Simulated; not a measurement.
A 64-atom cell of H on the N site in rock-salt TiN, charge 0, off equilibrium (a step of a relaxation). Level of theory: PBE, PAW (plane waves to 420 eV). 4×4×4 shifted k-points, no spin polarisation. The relaxation began from host sites. No random moves were made, so the site's symmetry is held.

```
64
Lattice="8.494 0.000 0.000 0.000 8.494 0.000 0.000 0.000 8.494" Properties=species:S:1:pos:R:3 pbc="T T T"
Ti     0.000     0.000     0.000
Ti     0.000     2.123     2.123
Ti     2.123     0.000     2.123
Ti     2.123     2.123     0.000
H      0.000     0.000     2.123
N      0.000     2.123     0.000
N      2.123     0.000     0.000
N      2.123     2.123     2.123
Ti     0.000     0.000     4.247
Ti     0.000     2.123     6.370
Ti     2.123     0.000     6.370
Ti     2.123     2.123     4.247
N      0.000     0.000     6.370
N      0.000     2.123     4.247
N      2.123     0.000     4.247
N      2.123     2.123     6.370
Ti     0.000     4.247     0.000
Ti     0.000     6.370     2.123
Ti     2.123     4.247     2.123
Ti     2.123     6.370     0.000
N      0.000     4.247     2.123
N      0.000     6.370     0.000
N      2.123     4.247     0.000
N      2.123     6.370     2.123
Ti     0.000     4.247     4.247
Ti     0.000     6.370     6.370
Ti     2.123     4.247     6.370
Ti     2.123     6.370     4.247
N      0.000     4.247     6.370
N      0.000     6.370     4.247
N      2.123     4.247     4.247
N      2.123     6.370     6.370
Ti     4.247     0.000     0.000
Ti     4.247     2.123     2.123
Ti     6.370     0.000     2.123
Ti     6.370     2.123     0.000
N      4.247     0.000     2.123
N      4.247     2.123     0.000
N      6.370     0.000     0.000
N      6.370     2.123     2.123
Ti     4.247     0.000     4.247
Ti     4.247     2.123     6.370
Ti     6.370     0.000     6.370
Ti     6.370     2.123     4.247
N      4.247     0.000     6.370
N      4.247     2.123     4.247
N      6.370     0.000     4.247
N      6.370     2.123     6.370
Ti     4.247     4.247     0.000
Ti     4.247     6.370     2.123
Ti     6.370     4.247     2.123
Ti     6.370     6.370     0.000
N      4.247     4.247     2.123
N      4.247     6.370     0.000
N      6.370     4.247     0.000
N      6.370     6.370     2.123
Ti     4.247     4.247     4.247
Ti     4.247     6.370     6.370
Ti     6.370     4.247     6.370
Ti     6.370     6.370     4.247
N      4.247     4.247     6.370
N      4.247     6.370     4.247
N      6.370     4.247     4.247
N      6.370     6.370     6.370
```

Problem. Which atoms (counted from 1) feel the largest forces, and how much energy is released by the end of this relaxation?

Solution. 
| atom | Fx | Fy | Fz | size (eV/Å) |
|---|---|---|---|---|
| Ti1 | 0.00 | 0.00 | -0.48 | 0.48 |
| Ti2 | 0.00 | 0.48 | 0.00 | 0.48 |
| Ti3 | 0.48 | 0.00 | 0.00 | 0.48 |
| Ti9 | 0.00 | 0.00 | 0.48 | 0.48 |
| Ti18 | 0.00 | -0.48 | 0.00 | 0.48 |
| Ti35 | -0.48 | 0.00 | 0.00 | 0.48 |
Relaxation lowers the energy by 0.10 eV.
